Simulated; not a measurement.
Base system: KMgF3 in the cubic perovskite structure (space group Pm-3m, No. 221; a = 4.054 Å).

Calculations: PBE, no spin-orbit coupling.

Strains are applied to the cell and any free atomic positions relax.

One change was made to it. Results:

```tsv
quantity	base	after
smallest direct gap	7.28 eV	7.41 eV
electron mass	0.52 mₑ (at Γ)	0.52 mₑ (at Γ)
energy relative to the base (free energy F)	0 meV/atom	+0.9 meV/atom
pressure	0.01 GPa	1.25 GPa
```

Which change produced these results?
(A) isotropic strain −0.60 %
(B) isotropic strain −1.20 %
(C) isotropic strain −1.80 %
(D) isotropic strain −2.40 %
(E) isotropic strain −3.00 %

A, isotropic strain −0.60 %. For comparison, the energy relative to the base in the other runs: isotropic strain −1.80 % gives +8.6 meV/atom; isotropic strain −2.40 % gives +16 meV/atom; isotropic strain −1.20 % gives +3.7 meV/atom; isotropic strain −3.00 % gives +25 meV/atom.

Effective masses come from finite differences of ±0.01 Å⁻¹. Semilocal Kohn–Sham gaps tend to fall short of experiment. Stability against distortions was not tested.
